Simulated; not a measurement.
Functionals compared on H2O on the 1x1 (100) surface of rock-salt TiC (cut with top plane C + Ti), one in a 2x2 cell, started at the site 'bridge C-Ti (span 2.2 Å)', in the program (plane waves, PAW). The structure was relaxed with PBE; the other rows are single points on it, each with its references at the same level. Cutoff 420 eV (500 eV for r2SCAN).

Host crystal: rock-salt TiC, a metal or without a clear band gap (PBE).

Set-up: 35 atoms, 6.6 Å thick at the start under the adsorbate (thin: gaps and levels are the slab's own); mesh 5x5x1; 0.1 eV smearing; dipole correction on; 16 atoms held, the rest relaxed; no symmetry held; no spin, no spin-orbit, no U, no dispersion correction. At the end it is bonded to Ti. In PBE it is, or lies within 0.03 eV of, the lowest of the starts that converged. These notes are the PBE run's. Adsorption energies are against H2O(g). A negative adsorption energy means that the adsorbate is more stable on the surface than in its reference.

```csv
functional,adsorption energy (eV),work function of the top face (eV),change of the work function (eV),rough cost of the single point
PBE,-0.43,4.08,-0.37,–
RPBE,(withheld),(withheld),(withheld),around 3 core-minutes (rough)
r2SCAN,-0.57,4.10,-0.41,about 6 core-minutes (a rough figure)
```

Problem. Fill in the missing entries.

Solution. 
- RPBE, adsorption energy (eV): -0.22
- RPBE, work function of the top face (eV): 3.94
- RPBE, change of the work function (eV): -0.35

The program is a first-principles code.
